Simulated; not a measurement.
**C: pressure series**

Take C in the graphite type structure (space group P6_3/mmc, No. 194; a = 2.465 Å, c = 6.729 Å; layered, stacked along the Cartesian z axis) as the base.

Cell and atoms are relaxed at each pressure.

Computed with PBE-D3(BJ), PAW, 420 eV (no SOC), earlier PAW set.

Candidates:
(a) pressure 0.3 GPa
(b) pressure 5 GPa
(c) pressure 3 GPa

Before the change:

The c/a ratio is 2.730.

**Question.** Order them by c/a ratio, lowest first.

**Answer.** (b) pressure 5 GPa (2.513), (c) pressure 3 GPa (2.575), (a) pressure 0.3 GPa (2.709)

A case with no gap was solved on a k-mesh chosen for an insulator, which is coarse for it. Load acts through the strain it causes; cell and atoms are relaxed under it. Stability against distortions was not tested. Competing high-pressure phases were not computed.
